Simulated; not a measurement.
**What electrons 1.0×10^21 cm⁻³ does to MgO**

Consider MgO in the rock salt structure (space group Fm-3m, No. 225; a = 4.254 Å).

It is then changed as follows: electron doping at 1.0×10^21 cm⁻³ (0.0192 per cell), with a uniform compensating background at fixed cell and a 300 K Fermi–Dirac width.

All numbers come from PBE/PAW, no SOC. Γ-centred 31×31×31 mesh, Fermi–Dirac width 0.0259 eV.

```json
[
 {"quantity": "gap between the host's bands", "base": "4.46 eV", "changed": "4.44 eV", "shift": "-0.02 eV"},
 {"quantity": "gap character", "base": "direct at Γ", "changed": "direct at Γ", "shift": "–"},
 {"quantity": "Fermi level relative to the doped band's edge (positive inside the band; to 0.05 eV)", "base": "–", "changed": "+0.90 eV", "shift": "–"}
]
```

Carriers are added with a uniform compensating background; total energy and stress of such cells depend on the potential's zero and are not compared; many-body gap narrowing is missing at this level. Relaxations started from symmetric cells, and stability against distortions was not tested.
